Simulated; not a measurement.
Functionals compared on OH on the 1x1 (100) surface of monoclinic ZrO2 (cut with top plane 2 O), one in a 1x1 cell, started at the site 'over Zr at depth 1.1 Å', in the program (plane waves, PAW). The structure was relaxed with PBE; the other rows are single points on it, each with its references at the same level. Cutoff 420 eV (500 eV for r2SCAN). The points keep PBE's geometry, so the relaxation of a polaron and the settling of charge on one site are left out.

Host crystal: monoclinic ZrO2, with a band gap (PBE, scalar-relativistic without spin-orbit coupling).

Set-up: 26 atoms, 9.4 Å thick at the start under the adsorbate (thin: gaps and levels are the slab's own); mesh 4x4x1; 0.01 eV smearing; dipole correction on; 12 atoms held, the rest relaxed; no symmetry held; spin-polarised, ending with about 1.0 μB a cell; orders that need a larger cell were not tried, no spin-orbit, no U, no dispersion correction. At the end it is bonded to Zr. In PBE it is, or lies within 0.03 eV of, the lowest of the starts that converged. These notes are the PBE run's. RPBE: The program's check for a lower electronic state was not made. r2SCAN: The program's check for a lower electronic state was not made. Adsorption energies are against H2O(g) − ½ H2(g). A negative adsorption energy means that the adsorbate is more stable on the surface than in its reference.

| functional | adsorption energy (eV) | gap of the slab on its k-mesh (eV) | highest filled level below the top vacuum level (eV) | magnetic moment of the cell (μB) | rough cost of the single point |
|---|---|---|---|---|---|
| PBE | 1.59 | 0.31 | 6.57 | 1.00 | – |
| RPBE | … | … | … | 1.00 | around 9 core-minutes (rough) |
| r2SCAN | 1.44 | 0.84 | 6.93 | 1.00 | about 18 core-minutes (a rough figure) |

### Question
Some entries are withheld; supply them.

### Answer

- RPBE, adsorption energy (eV): 1.66
- RPBE, gap of the slab on its k-mesh (eV): 0.36
- RPBE, highest filled level below the top vacuum level (eV): 6.47

The program is an electronic-structure code.
